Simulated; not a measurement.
**AlAs, point defects**

Consider a 16-atom supercell of AlAs in the zinc blende structure (space group F-43m, No. 216; a = 5.6780 Å) at its relaxed geometry.

One neutral defect a cell, atoms relaxed at fixed cell.

Calculations: plane-wave PAW DFT at the r2SCAN level (unnamed code 500 eV), no SOC.

```tsv
change	pressure	largest displacement of a host atom from its site in the perfect cell
perfect supercell	0.0 GPa	–
P on a Al site, symmetric start	0.3 GPa	0.04 Å
P on a As site, symmetric start	-1.0 GPa	0.04 Å
Sb on a As site	2.6 GPa	0.10 Å
```

Other magnetic orders, which the real material may have, were not ruled out. In so small a cell the defect repeats every few ångströms: this is an ordered compound, not a dilute defect. A case with no gap was solved on a k-mesh chosen for an insulator, which is coarse for it. Defects with a symmetric start kept the site's symmetry and may sit on a saddle; the others started slightly shaken. Starting moments died away, wholly or in part, for P on a Al site, P on a As site and Sb on a As site; another magnetic solution may exist.
